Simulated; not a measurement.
Start of a relaxation of (La,Ce)(W,Ta)N3 alloy cell CeLa3TaW3N12 (polar rhombohedral perovskite start), prepared with a machine-learned potential:

```yaml
crystal:
  lattice:
    - [-2.84502, -1.64140, -4.68238]
    - [-2.84579, 4.92747, -0.00069]
    - [5.69326, 3.28659, -4.68571]
  atoms:
    - { symbol: La, position: [0.43768, 0.49995, 0.96466] }
    - { symbol: La, position: [0.92908, 0.00171, 0.46948] }
    - { symbol: La, position: [0.42843, 0.49997, 0.46587] }
    - { symbol: Ce, position: [0.95213, 0.00338, 0.97877] }
    - { symbol: W, position: [0.92353, 0.50273, 0.71488] }
    - { symbol: Ta, position: [0.42933, 0.99781, 0.21185] }
    - { symbol: W, position: [0.92363, 0.50102, 0.21349] }
    - { symbol: W, position: [0.42375, 0.00023, 0.71060] }
    - { symbol: N, position: [0.17406, 0.27792, 0.16601] }
    - { symbol: N, position: [0.65751, 0.76412, 0.67143] }
    - { symbol: N, position: [0.89490, 0.45155, 0.44809] }
    - { symbol: N, position: [0.37540, 0.95088, 0.94596] }
    - { symbol: N, position: [0.11214, 0.78336, 0.21719] }
    - { symbol: N, position: [0.62084, 0.27266, 0.71958] }
    - { symbol: N, position: [0.89313, 0.56620, 0.94706] }
    - { symbol: N, position: [0.38754, 0.05196, 0.45333] }
    - { symbol: N, position: [0.61674, 0.70531, 0.21767] }
    - { symbol: N, position: [0.11199, 0.22244, 0.72883] }
    - { symbol: N, position: [0.69266, 0.21716, 0.16074] }
    - { symbol: N, position: [0.16199, 0.72964, 0.66775] }
```

All values below come from PBE (plane waves to 420 eV, PAW). No spin–orbit coupling; the runs are not spin-polarised; cerium has no Hubbard term. Its k-point mesh 4×4×3, Fermi–Dirac width 0.01 eV.

Held fixed: nothing of the cell; free forces relaxed under 0.03 eV/Å.

**Question.** What does it relax into, and how much energy is released?

**Answer.** The energy falls by 0.143 eV, and the end has space group P1.

```yaml
crystal:
  lattice:
    - [-2.86368, -1.61496, -4.66250]
    - [-2.85981, 4.92236, -0.02954]
    - [5.69647, 3.29629, -4.66702]
  atoms:
    - { symbol: La, position: [0.43025, 0.50163, 0.96388] }
    - { symbol: La, position: [0.92657, 0.00327, 0.46863] }
    - { symbol: La, position: [0.42484, 0.50343, 0.46338] }
    - { symbol: Ce, position: [0.95464, 0.01092, 0.97544] }
    - { symbol: W, position: [0.93076, 0.50868, 0.72004] }
    - { symbol: Ta, position: [0.42489, 0.00052, 0.21025] }
    - { symbol: W, position: [0.91849, 0.50575, 0.21867] }
    - { symbol: W, position: [0.43412, 0.00432, 0.71008] }
    - { symbol: N, position: [0.16826, 0.27530, 0.16014] }
    - { symbol: N, position: [0.66236, 0.76556, 0.67032] }
    - { symbol: N, position: [0.89439, 0.44319, 0.44642] }
    - { symbol: N, position: [0.37023, 0.93901, 0.94280] }
    - { symbol: N, position: [0.11002, 0.77865, 0.22466] }
    - { symbol: N, position: [0.62382, 0.26889, 0.72913] }
    - { symbol: N, position: [0.90005, 0.57687, 0.94656] }
    - { symbol: N, position: [0.39407, 0.05878, 0.45268] }
    - { symbol: N, position: [0.61169, 0.70074, 0.22066] }
    - { symbol: N, position: [0.11158, 0.22074, 0.73263] }
    - { symbol: N, position: [0.69139, 0.21043, 0.15310] }
    - { symbol: N, position: [0.16406, 0.72330, 0.66378] }
```
